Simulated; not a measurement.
Start from Be₂C (space group Fm-3m, No. 225; a = 4.3106 Å). Axes: x, y, z lie along the cube axes.

Calculations: plane-wave PAW DFT at the PBEsol level (unnamed code 420 eV), no spin-orbit coupling.

The change: the cell is scaled by 1.0250 in all directions; the atoms relax in the strained cell.

Predict the stress tensor and what it implies for the stiffness.

Stress of the strained cell less that of the base (GPa, compression positive):
```
 -13.40    0.00    0.00
   0.00  -13.40    0.00
   0.00    0.00  -13.40
```

Then B = −ΔP/(ΔV/V₀) with ΔV/V₀ = 0.0769 gives secant stiffness values (nonlinear terms included at this strain): B ≈ 174 GPa.

As a check, the harmonic strain energy −½ V₀ Δσ:ε is 21 meV/atom; the computed energy rise is 23 meV/atom.

Stability against distortions was not tested.
